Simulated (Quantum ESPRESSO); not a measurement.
# Quantum ESPRESSO run on Mg₃ZrO₄ (Pm-3m, 8 atoms in the cell): self-consistent single point

Computed with PBEsol, PseudoDojo standard norm-conserving (PBESOL) pseudopotentials (plane waves; Quantum ESPRESSO).

Input:

```fortran
&CONTROL
   calculation = 'scf'
   prefix = 'run'
   outdir = './work'
   pseudo_dir = './'
   tprnfor = .true.
   tstress = .true.
/
&SYSTEM
   ibrav = 0
   nat = 8
   ntyp = 3
   ecutwfc = 85
   occupations = 'smearing'
   smearing = 'marzari-vanderbilt'
   degauss = 0.019992
/
&ELECTRONS
   conv_thr = 1.0d-10
   mixing_beta = 0.7
/
ATOMIC_SPECIES
Mg    24.3050  Mg.upf
Zr    91.2240  Zr.upf
O     15.9990  O.upf
ATOMIC_POSITIONS {crystal}
Mg    0.00000000    0.50000000    0.50000000
Mg    0.50000000    0.00000000    0.50000000
Mg    0.50000000    0.50000000    0.00000000
Zr    0.00000000    0.00000000    0.00000000
O     0.50000000    0.00000000    0.00000000
O     0.00000000    0.50000000    0.00000000
O     0.00000000    0.00000000    0.50000000
O     0.50000000    0.50000000    0.50000000
K_POINTS {automatic}
6 6 6  0 0 0
CELL_PARAMETERS {angstrom}
   4.44884000     0.00000000     0.00000000
   0.00000000     4.44884000     0.00000000
   0.00000000     0.00000000     4.44884000
```

Log, with long lists cut:

```
     Message from routine setup:
     using ibrav=0 with symmetry is DISCOURAGED, use correct ibrav instead
     G-vector sticks info
     --------------------
     sticks:   dense  smooth     PW     G-vecs:    dense   smooth      PW
     Sum        1901    1901    553                62741    62741    9771

     bravais-lattice index     =            0
     lattice parameter (alat)  =       8.4071  a.u.
     unit-cell volume          =     594.2059 (a.u.)^3
     number of atoms/cell      =            8
     number of atomic types    =            3
     number of electrons       =        66.00
     number of Kohn-Sham states=           40
     kinetic-energy cutoff     =      85.0000  Ry
     charge density cutoff     =     340.0000  Ry
     scf convergence threshold =      1.0E-10
     mixing beta               =       0.7000
     number of iterations used =            8  plain     mixing
     Exchange-correlation= PBESOL
                           (   1   4  10   8   0   0   0)

     crystal axes: (cart. coord. in units of alat)
               a(1) = (   1.000000   0.000000   0.000000 )
               a(2) = (   0.000000   1.000000   0.000000 )
               a(3) = (   0.000000   0.000000   1.000000 )

     reciprocal axes: (cart. coord. in units 2 pi/alat)
               b(1) = (  1.000000  0.000000  0.000000 )
               b(2) = (  0.000000  1.000000  0.000000 )
               b(3) = (  0.000000  0.000000  1.000000 )

     ./Mg.upf
     Pseudo is Norm-conserving, Zval = 10.0
     Using radial grid of 1510 points,  4 beta functions with:

     ./Zr.upf
     Pseudo is Norm-conserving + core correction, Zval = 12.0
     Using radial grid of 1604 points,  6 beta functions with:

     ./O.upf
     Pseudo is Norm-conserving + core correction, Zval =  6.0
     Using radial grid of  936 points,  5 beta functions with:

     atomic species   valence    mass     pseudopotential
     Mg               10.00    24.30500     Mg( 1.00)
     Zr               12.00    91.22400     Zr( 1.00)
     O                 6.00    15.99900     O ( 1.00)

     48 Sym. Ops., with inversion, found

   Cartesian axes

     site n.     atom                  positions (alat units)
         1        Mg     tau(   1) = (   0.0000000   0.5000000   0.5000000  )
         2        Mg     tau(   2) = (   0.5000000   0.0000000   0.5000000  )
         3        Mg     tau(   3) = (   0.5000000   0.5000000   0.0000000  )
         4        Zr     tau(   4) = (   0.0000000   0.0000000   0.0000000  )
         5        O      tau(   5) = (   0.5000000   0.0000000   0.0000000  )
         6        O      tau(   6) = (   0.0000000   0.5000000   0.0000000  )
         7        O      tau(   7) = (   0.0000000   0.0000000   0.5000000  )
         8        O      tau(   8) = (   0.5000000   0.5000000   0.5000000  )

     number of k points=    20  Marzari-Vanderbilt smearing, width (Ry)=  0.0200
                       cart. coord. in units 2pi/alat
        k(    1) = (   0.0000000   0.0000000   0.0000000), wk =   0.0092593
        k(    2) = (   0.0000000   0.0000000   0.1666667), wk =   0.0555556
        k(    3) = (   0.0000000   0.0000000   0.3333333), wk =   0.0555556
   [... 17 lines left out ...]

     Dense  grid:    62741 G-vectors     FFT dimensions: (  50,  50,  50)

     Initial potential from superposition of free atoms

     starting charge      65.9955, renormalised to      66.0000

     Self-consistent Calculation

     iteration #  1     ecut=    85.00 Ry     beta= 0.70
     Davidson diagonalization with overlap
     ethr =  1.00E-02,  avg # of iterations =  3.1

     total energy              =    -589.00441072 Ry
     estimated scf accuracy    <       1.38868922 Ry

     iteration #  2     ecut=    85.00 Ry     beta= 0.70
     Davidson diagonalization with overlap
     ethr =  2.10E-03,  avg # of iterations =  3.2

     total energy              =    -589.24859118 Ry
     estimated scf accuracy    <       2.15147374 Ry

     iteration #  3     ecut=    85.00 Ry     beta= 0.70
     Davidson diagonalization with overlap
     ethr =  2.10E-03,  avg # of iterations =  2.5

     total energy              =    -589.65319447 Ry
     estimated scf accuracy    <       0.05870639 Ry

   [... 7 blocks of this kind left out ...]

     iteration # 11     ecut=    85.00 Ry     beta= 0.70
     Davidson diagonalization with overlap
     ethr =  3.04E-12,  avg # of iterations =  3.6

     total energy              =    -589.66876981 Ry
     estimated scf accuracy    <          5.7E-10 Ry

     iteration # 12     ecut=    85.00 Ry     beta= 0.70
     Davidson diagonalization with overlap
     ethr =  8.57E-13,  avg # of iterations =  2.0

     End of self-consistent calculation

          k = 0.0000 0.0000 0.0000 (  7881 PWs)   bands (ev):

   -64.0559 -64.0520 -64.0520 -36.4923 -31.0279 -31.0279 -31.0279 -31.0187
   -31.0187 -31.0187 -30.9857 -30.9857 -30.9857 -14.7737 -14.7737 -14.7737
    -8.3234  -7.6941  -7.6941  -6.8149   5.0624   5.0624   5.0624   6.6520
     6.6520   6.6520   7.5086   7.5086   7.5086   8.0285   8.0285   8.0285
    11.6818  12.3367  12.3367  12.3367  15.5118  15.5118  17.1586  17.1586

          k = 0.0000 0.0000 0.1667 (  7905 PWs)   bands (ev):

   -64.0557 -64.0523 -64.0520 -36.4919 -31.0271 -31.0271 -31.0269 -31.0190
   -31.0190 -31.0189 -30.9871 -30.9863 -30.9863 -14.8289 -14.7729 -14.7729
    -8.2277  -7.6849  -7.5997  -6.8264   5.0884   5.1174   5.1174   6.5173
     6.5173   6.5608   7.0162   7.4671   7.4671   7.5707   7.9411   7.9411
    12.2556  12.3945  12.7680  12.7680  15.6784  15.8199  17.3422  17.4817

   [... 18 blocks of this kind left out ...]

     the Fermi energy is    13.5965 ev

!    total energy              =    -589.66876981 Ry
     estimated scf accuracy    <          3.7E-11 Ry
     smearing contrib. (-TS)   =      -0.00006856 Ry
     internal energy E=F+TS    =    -589.66870126 Ry

     The total energy is F=E-TS. E is the sum of the following terms:
     one-electron contribution =    -251.64707917 Ry
     hartree contribution      =     147.34448906 Ry
     xc contribution           =    -100.19902789 Ry
     ewald contribution        =    -385.16708326 Ry

     convergence has been achieved in  12 iterations

     Forces acting on atoms (cartesian axes, Ry/au):

     atom    1 type  1   force =     0.00000000    0.00000000    0.00000000
   [... zero for the other atoms too ...]

     Total force =     0.000000     Total SCF correction =     0.000000

          total   stress  (Ry/bohr**3)                   (kbar)     P=      -58.85
  -0.00040003   0.00000000   0.00000000          -58.85        0.00        0.00
   0.00000000  -0.00040003   0.00000000            0.00      -58.85        0.00
   0.00000000   0.00000000  -0.00040003            0.00        0.00      -58.85

   JOB DONE.
```

The run converged in 12 iterations.

The starting cell comes from a database of computed structures (which also holds hypothetical and non-ambient phases and stackings), without a prior relaxation at this level. With a pressure of about -6 GPa the cell is away from its equilibrium volume at this level.

Cost on one core of a shared machine: roughly 2 min.
